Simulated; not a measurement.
N on monolayer 1H MoS2, one in a 3x3 cell, energies for each (79.0 Å²). Energies are against ½ N2(g), without zero-point or thermal terms; each row is named by its start.

Host crystal: monolayer 1H MoS2, with a band gap (PBE, scalar-relativistic without spin-orbit coupling).

All values below come from PBE (plane waves to 420 eV, PAW).

Model: 28-atom slab, 2x2x1 mesh, Fermi-Dirac 0.01 eV, dipole correction, 1 atoms held, the rest relaxed; each run with such symmetry as its start has; spin-polarised, no spin-orbit, no U, no dispersion correction.

A negative adsorption energy means that the adsorbate is more stable on the surface than in its reference. Starts that drift may end in the same place. Heights count from the host atoms within 0.3 Å of the top one.

```json
[
 {"starting site": "top S", "E_ads (eV)": "3.77", "height (Å)": "1.53", "nearest host atom (Å)": "S 1.53", "bonded to": "S", "change of the vacuum step (eV)": "0.60", "lateral drift (Å)": "0.0", "moment (μB)": "1.0"},
 {"starting site": "over Mo at depth 1.6 Å", "E_ads (eV)": "(withheld)", "height (Å)": "0.13", "nearest host atom (Å)": "S 1.59", "bonded to": "Mo + S", "change of the vacuum step (eV)": "0.06", "lateral drift (Å)": "0.8", "moment (μB)": "1.0"},
 {"starting site": "hollow S-S-S (the adsorbate is not bonded to the surface)", "E_ads (eV)": "5.26", "height (Å)": "2.94", "nearest host atom (Å)": "S 3.47", "bonded to": "none within bonding distance", "change of the vacuum step (eV)": "0.06", "lateral drift (Å)": "0.0", "moment (μB)": "3.0"},
 {"starting site": "bridge S-S (span 3.2 Å)", "E_ads (eV)": "4.75", "height (Å)": "1.16", "nearest host atom (Å)": "S 1.74", "bonded to": "2 S", "change of the vacuum step (eV)": "0.25", "lateral drift (Å)": "0.1", "moment (μB)": "1.0"}
]
```

Task: What belongs in the gap?

Result: 
- over Mo at depth 1.6 Å, E_ads (eV): 4.15
